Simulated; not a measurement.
## SiO2: pressure series

Start from SiO₂ in the rutile structure (space group P4_2/mnm, No. 136).

SiO2 is taken in the tetragonal space group P4₂/mnm (No. 136), the rutile structure, Pearson symbol tP6. Cell: a = b = 4.2359 Å, c = 2.6899 Å, α = β = γ = 90.00°. Si on 2a sees 6 O at 1.774–1.839 Å (octahedral). O on 4g is surrounded by 3 Si at 1.774–1.839 Å (trigonal planar). (Neighbours: up to the widest gap in distance over summed covalent radii, below 1.35, at either atom.)

Cell and atoms are relaxed at each pressure.

Level of theory: DFT with PBE, PAW potentials and a 420 eV plane-wave cutoff, no SOC, earlier PAW set.

| P (GPa) | V (Å³/atom) |
|---|---|
| -2.00 | 8.108 |
| -1.00 | 8.075 |
| 3.00 | 7.954 |
| 7.00 | 7.845 |
| 15.00 | 7.650 |
| 30.00 | 7.347 |
| 50.00 | 7.024 |
| 75.00 | 6.701 |
| 100.00 | 6.437 |

### Question
Fit a third-order Birch–Murnaghan equation of state.

### Answer
Least squares on P(V) = (3B₀/2)[(V₀/V)^(7/3) − (V₀/V)^(5/3)]·[1 + (3/4)(B₀′ − 4)((V₀/V)^(2/3) − 1)] gives V₀ = 8.04 Å³/atom, B₀ = 270 GPa and B₀′ = 4.5.

Measured bulk modulus of SiO2: 309.9 GPa (room temperature; as listed in arXiv:1001.2066); the computed value is for a static lattice, so the two differ by thermal effects too.

Between the base and pressure 30 GPa the gap moves from 5.05 eV to 6.50 eV, a mean slope of 48 meV/GPa.

Load acts through the strain it causes; cell and atoms are relaxed under it. Stability against distortions was not tested. No other phases were tried under pressure.
